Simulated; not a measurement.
Start of a relaxation of TaAs (NbAs type start, 32-atom cell) (held in this type by symmetry, stable or not):

```xyz
32
Lattice="-5.1654 -1.7218 -5.8679 1.7218 5.1654 -5.8679 5.1654 -5.1654 -5.8679" Properties=species:S:1:pos:R:3 pbc="T T T"
Ta     0.0000    -3.4436    -5.8712
Ta     0.0000     3.4436    -5.8712
Ta     0.0000     0.0000    -5.8712
Ta    -1.7218     1.7218   -11.7392
Ta     3.4436     0.0000    -5.8712
Ta     3.4436    -3.4436    -5.8712
Ta     1.7218    -1.7218   -11.7392
Ta    -3.4436     0.0000    -5.8712
Ta     1.7218    -3.4436    -8.8052
Ta     0.0000    -1.7218    -2.9373
Ta     1.7218     0.0000    -8.8052
Ta    -1.7218    -3.4436    -8.8052
Ta     5.1654     0.0000    -8.8052
Ta     0.0000     1.7218    -2.9373
Ta    -1.7218     3.4436    -8.8052
Ta    -1.7218     0.0000    -8.8052
As     1.7218     1.7218    -6.8387
As     0.0000    -3.4436   -12.7067
As     0.0000     0.0000    -0.9708
As    -1.7218     1.7218    -6.8387
As    -1.7218    -1.7218    -6.8387
As     0.0000     0.0000   -12.7067
As     1.7218    -1.7218    -6.8387
As     3.4436     0.0000   -12.7067
As     0.0000    -1.7218    -9.7727
As    -1.7218     0.0000    -3.9048
As     0.0000     1.7218    -9.7727
As     1.7218     0.0000    -3.9048
As     3.4436     1.7218    -9.7727
As     3.4436    -1.7218    -9.7727
As     0.0000    -5.1654    -9.7727
As    -3.4436     1.7218    -9.7727
```

Computed with PBE (plane waves to 420 eV, PAW). Scalar-relativistic, without spin–orbit coupling; the runs are not spin-polarised. Its k-point mesh 4×4×4, Fermi–Dirac width 0.05 eV.

Held fixed: nothing of the cell; free forces relaxed under 0.03 eV/Å.

**Question.** What does it relax into, and how much energy is released?

**Answer.** The energy falls by 0.047 eV, and the end has space group I4_1md, which the start had and the run cannot lower.

```xyz
32
Lattice="-5.1941 -1.7317 -5.8703 1.7317 5.1941 -5.8703 5.1944 -5.1944 -5.8707" Properties=species:S:1:pos:R:3 pbc="T T T"
Ta     0.0000    -3.4631    -5.8748
Ta     0.0002     3.4626    -5.8746
Ta     0.0001    -0.0003    -5.8747
Ta    -1.7311     1.7309   -11.7449
Ta     3.4630    -0.0002    -5.8748
Ta     3.4629    -3.4631    -5.8749
Ta     1.7317    -1.7319   -11.7451
Ta    -3.4627    -0.0004    -5.8746
Ta     1.7317    -3.4630    -8.8100
Ta     0.0002    -1.7315    -2.9395
Ta     1.7318    -0.0002    -8.8099
Ta    -1.7311    -3.4631    -8.8099
Ta     5.1947    -0.0001    -8.8100
Ta     0.0002     1.7314    -2.9394
Ta    -1.7310     3.4626    -8.8097
Ta    -1.7311    -0.0002    -8.8098
As     1.7316     1.7312    -6.8405
As     0.0002    -3.4633   -12.7110
As    -0.0001    -0.0001    -0.9702
As    -1.7313     1.7311    -6.8404
As    -1.7313    -1.7317    -6.8405
As     0.0003    -0.0004   -12.7109
As     1.7315    -1.7317    -6.8406
As     3.4632    -0.0004   -12.7110
As     0.0003    -1.7317    -9.7758
As    -1.7313    -0.0001    -3.9053
As     0.0004     1.7312    -9.7757
As     1.7316     0.0000    -3.9054
As     3.4633     1.7313    -9.7758
As     3.4632    -1.7316    -9.7759
As     0.0002    -5.1945    -9.7759
As    -3.4625     1.7311    -9.7756
```
